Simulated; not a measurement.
## Mg2Ge: biaxial strain −2.30 %, plane normal [001], relaxed out of plane

Consider Mg₂Ge in the anti-fluorite structure (space group Fm-3m, No. 225; a = 6.421 Å). Axes: x, y, z lie along the cube axes.

The change: compressive biaxial strain of 2.30 % in the plane normal to [001], as in epitaxy on a mismatched substrate; the out-of-plane cell vector and the atoms relax.

Calculations: PBE (PAW, no SOC). k-mesh 9×9×9 (Γ-centred); smearing 0.05 eV (Fermi–Dirac).

```tsv
quantity	base	changed	shift
volume per atom	22.06 Å³	21.26 Å³	-0.80 Å³
energy relative to the base (free energy F)	0 meV/atom	+9.2 meV/atom	+9.2 meV/atom
pressure (mean of the normal stresses, compression positive)	0.0 GPa	2.0 GPa	+2.0 GPa
band gap	0.17 eV	zero	–
valley order (the lowest conduction-band minima on the path, energy above the VBM, named in the base's zone)	X along ⟨100⟩ 0.17 eV; L along ⟨111⟩ 0.94 eV; Γ 0.95 eV	X along [100] 0.04 eV; X along [001] 0.17 eV; L along [1-1-1] 1.01 eV; Γ 1.09 eV	–
out-of-plane strain (rough)	–	+0.95 %	–
mean in-plane stress (compression positive) (rough)	–	+3.0 GPa	–
```

Without a gap, meshes like the base's 9×9×9 leave anisotropic stresses uncertain by several tenths of a GPa, and small strain energies with them. No phonon test of stability was made. All final runs are without spin polarisation. Gaps under 0.05 eV, about the width of the smearing, are given as zero. A zero or small gap of Mg2Ge can be the functional's error rather than a property of the material.
